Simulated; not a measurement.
Data:

```
Al2MgO4
1.0
    5.71370     0.00000     0.00000
    0.00000     5.71370     0.00000
    2.85685    -2.85685     4.04019
Mg Al O
2 4 8
Direct
  0.75000   0.75000   0.50000
  0.00000   0.00000   0.00000
  0.87500   0.37500   0.75000
  0.37500   0.37500   0.25000
  0.37500   0.37500   0.75000
  0.37500   0.87500   0.25000
  0.13872   0.58384   0.72256
  0.16616   0.61128   0.22256
  0.13872   0.13872   0.72256
  0.61128   0.61128   0.22256
  0.58384   0.13872   0.27744
  0.61128   0.16616   0.77744
  0.13872   0.13872   0.27744
  0.61128   0.61128   0.77744
```

Space group of this cell: Fd-3m, spinel. The cell is taken as given.

Computed with r2SCAN (plane waves, PAW).

The current runs along the normal of the first two printed vectors; no spin-orbit coupling. Scaled by the factor s: both lengths across the current (ions clamped). Meshes 8×8×8 and 6×6 across the current in all rows.

```tsv
s	mean pressure (GPa)	slowest mid-gap decay constant κ (1/Å)
0.98	9.7	0.421
1.00	0.4	0.407
1.02	-7.2	?
```

Take the slope of the slowest mid-gap decay constant κ against ln s from the two given rows, extrapolate to s = 1.02, and say what the run there gives.

Slope = (0.421 − 0.407) / ln 0.98 = -0.693 1/Å. The line gives 0.407 + (-0.693) × ln 1.02 = 0.393 1/Å. The run gives 0.394 1/Å, 0.001 1/Å over the line, 5 % of the predicted step.
